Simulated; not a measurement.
Band offset of CdS/CdSe (001) on CdSe by the potential line-up, from a (001) superlattice of 6 double layers of CdS and 6 of CdSe (both in the zinc blende type), in-plane lattice that of CdSe strained by -3 %; the cell holds Cd12S6Se6 (CdS and CdSe held in this type, which need not be the stable form). Offsets are the edge of CdSe less that of CdS.

Methods: PBE (plane waves to 420 eV, PAW); r2SCAN (plane waves to 500 eV, PAW); HSE06 (plane waves to 420 eV, PAW). Geometries and values that name no level are of the first. Spin–orbit coupling is left out; PBE gaps are too small against experiment. Its k-point mesh 6×6×1, Fermi–Dirac width 0.01 eV. HSE06 ran on meshes of its own (5×5×4, 5×5×3); its edges and gaps are taken over the mesh and over extra points off it, mostly where PBE has its edges.

| quantity (eV) | CdS | CdSe |
|---|---|---|
| valence edge over the bulk's mean potential (HSE06) | 0.262 | 0.002 |
| conduction edge over the same (HSE06) | 2.220 | 1.369 |

In the superlattice the mean electrostatic potential energy in CdSe lies +0.690 eV against that in CdS (PBE).

Q: Work out the offsets and the type of alignment.

A: Valence: 0.002 − (0.262) + (+0.690) = +0.43 eV. Conduction: 1.369 − (2.220) + (+0.690) = -0.16 eV. The junction is type I (straddling).
